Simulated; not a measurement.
Here is the system:

End structure of a constructed model of the (0001) surface of hcp Ru, p(2x2) surface alloy, Ge on one Ru site of the top plane (bottom of the slab: a bare face, its two planes held):

```xyz
24
Lattice="5.4428 0.0000 0.0000 -2.7214 4.7136 0.0000 0.0000 0.0000 27.0000" Properties=species:S:1:pos:R:3 pbc="T T T"
Ru     1.3607     0.7856     8.1532
Ru     0.0000     3.1424     8.1532
Ru     4.0821     0.7856     8.1532
Ru     2.7214     3.1424     8.1532
Ru     0.0000     1.5712    10.2997
Ru    -1.3607     3.9280    10.2997
Ru     2.7214     1.5712    10.2997
Ru     1.3607     3.9280    10.2997
Ru     1.3574     0.7875    12.4282
Ru     0.0000     3.1386    12.4282
Ru     4.0854     0.7875    12.4282
Ru     2.7214     3.1424    12.4642
Ru     0.0000     1.5712    14.5958
Ru    -1.3590     3.9290    14.5958
Ru     2.7214     1.5692    14.5958
Ru     1.3590     3.9290    14.5958
Ru     1.3463     0.7939    16.7349
Ru     0.0000     3.1258    16.7349
Ru     4.0965     0.7939    16.7349
Ru     2.7214     3.1424    16.7553
Ge     0.0000     1.5712    19.0187
Ru    -1.3512     3.9335    18.8174
Ru     2.7214     1.5603    18.8174
Ru     1.3512     3.9335    18.8174
```

Set-up: 24 atoms, 10.7 Å thick at the start; mesh 8x8x1; 0.1 eV smearing; dipole correction on; 8 atoms held, the rest relaxed; start symmetry kept, larger cells not searched; no spin, no spin-orbit, no U. It is one candidate, not shown to be the stable structure of the face.

Question: Estimate the work function of the top face that PBE returns for this input.

Answer: 4.66 eV
